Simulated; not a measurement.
The parent structure is MoSi₂ (space group I4/mmm, No. 139; a = 3.202 Å, c = 7.819 Å). Axes: x, y, z lie along a, b, c of the conventional cell.

Level of theory: Kohn–Sham DFT with the r2SCAN functional, run with PAW and 500 eV plane waves, no SOC, earlier PAW set.

Base values:

```
Item                            Result
-----------------------------  -------
Shortest interatomic distance  2.576 Å
Band gap                          zero
```

Modification: uniaxial stress, 0.5 GPa compression along z; all other stress components relax to zero.

What does the calculation give for the energy relative to the base, shortest interatomic distance and band gap after the change?

The energy stays essentially unchanged; the shortest interatomic distance drops by 0.0023 Å, from 2.576 Å to 2.573 Å; the band gap remains zero.

Both cells were solved on the same 14×14×14 k-mesh. Without a gap, meshes like the base's 14×14×14 leave anisotropic stresses uncertain by several tenths of a GPa, and small strain energies with them. Load acts through the strain it causes; cell and atoms are relaxed under it. Stability under load was not tested beyond the relaxation. The final runs are not spin-polarised.
